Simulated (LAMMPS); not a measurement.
Impacts with the tilt varied (azimuth 22°, or 0° at normal incidence); first case: 40 independent impacts of a 750 eV Si atom on a fresh (001) slab of Si (diamond structure) at 300 K, 0° from the normal (azimuth 0°), each followed for 6.3 ps in a slab 55 Å deep.

Computed with classical MD, pair style tersoff/zbl, file SiC.tersoff.zbl; code LAMMPS.

| tilt (°) | sputter yield | vacant sites below 4 Å | mean depth of stopped ions | reflected |
|---|---|---|---|---|
| 0 | 0.4 ± 0.1 atoms/ion | 16.6 ± 0.5 | 26 ± 2 Å | 0 of 40 |
| 7 | 0.7 ± 0.2 atoms/ion | 15.4 ± 0.5 | 23 ± 2 Å | 0 of 40 |
| 45 | 0.8 ± 0.2 atoms/ion | 14.2 ± 0.6 | 25 ± 3 Å | 0 of 40 |
| 65 | 2.4 ± 0.2 atoms/ion | 9.7 ± 0.8 | 17 ± 2 Å | 8 of 40 |

Caution: no electronic stopping, which lengthens ranges.

Caution (3 of the 4 rows): some ions came near the held bottom, so the tail is cut. At 7° 1 of 40 ions and at 45° 4 of 40 reached the bottom; they are left out of the mean depth, which is therefore too low there.

Caution: depths under zero lie above the old surface, the extra atoms can include the ion, and sites are counted after a short relaxation.

Caution: the (001) face starts bulk-cut, without dimer rows.

Uncertainties are statistical and leave out the potential's own error.
